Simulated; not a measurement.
Base system: PtS₂ in the CdI2 type structure (space group P-3m1, No. 164; a = 3.560 Å, c = 4.382 Å; layered; relaxed with 0.1 eV smearing). Axes: x lies along a and z along c of the hexagonal cell.

The values are results of DFT with PBEsol-D3(BJ), PAW potentials and a 420 eV plane-wave cutoff, without spin-orbit coupling, not measurements.

Before the change:

Band gap: zero

The change: compressive biaxial strain of 1.22 % in the plane normal to [001], as in epitaxy on a mismatched substrate; the out-of-plane cell vector and the atoms relax.

What does the calculation give for the out-of-plane strain, band gap and in-plane stress after the change?

The out-of-plane strain is +1.42 %; the band gap remains zero; the mean in-plane stress (compression positive) comes out as +3.6 GPa.

Whether these cells are dynamically stable was not tested. The final runs are not spin-polarised. This level binds the layers too strongly: the relaxed c is much shorter than the measured one, and real bulk PtS₂ is a semiconductor. The zero gap and the strain response belong to this overbound cell.
